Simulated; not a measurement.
Take TaAs (space group I4_1md, No. 109; a = 3.429 Å, c = 11.581 Å; relaxed with 0.1 eV smearing) as the base. Axes: x, y, z lie along a, b, c of the conventional cell.

The values are results of PBEsol (plane waves to 420 eV, PAW, without spin-orbit coupling), not measurements.

Before the change:

```
Quantity                         Value
-----------------------------  -------
Shortest interatomic distance  2.593 Å
Pressure                       0.0 GPa
Band gap                          zero
```

Now apply this change: tensor shear ε_xy = +0.64 % (engineering shear γ = 0.0128), atoms relaxed at fixed cell.

What does the calculation give for the energy relative to the base, shortest interatomic distance, pressure and band gap after the change?

The energy grows by 1.7 meV/atom; the shortest interatomic distance falls by 0.004 Å to 2.589 Å; the pressure (mean of the normal stresses, compression positive) remains 0.0 GPa; the band gap stays zero.

With Ta present, leaving out spin-orbit coupling can change the band edges. The cells carry an imposed strain or load. Stability against distortions was not tested. The final runs are not spin-polarised. The zero gap is expected: TaAs is a Weyl semimetal.

The program is a code for electronic structure.
